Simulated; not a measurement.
We consider MoN (P6₃mc, No. 186), described by r²SCAN+rVV10 (PAW).

Run with plane-wave cutoff 560 eV, 12×12×10 k mesh (along the axes of the cell as run), Fermi–Dirac smearing 0.05 eV, no spin polarisation, scalar-relativistic PAW data made under PBE.

Computed at the level's own relaxed cell.

### Question
Give the computed equilibrium lattice constant a and c axis length.

### Answer

- equilibrium lattice constant a = 5.722 Å
- c axis length = 5.633 Å

Note: the run has no spin polarisation, so it can have missed a magnetic state.

Static lattice: no zero-point or thermal effects.

It cost around 50 core-minutes (rough) of CPU time.
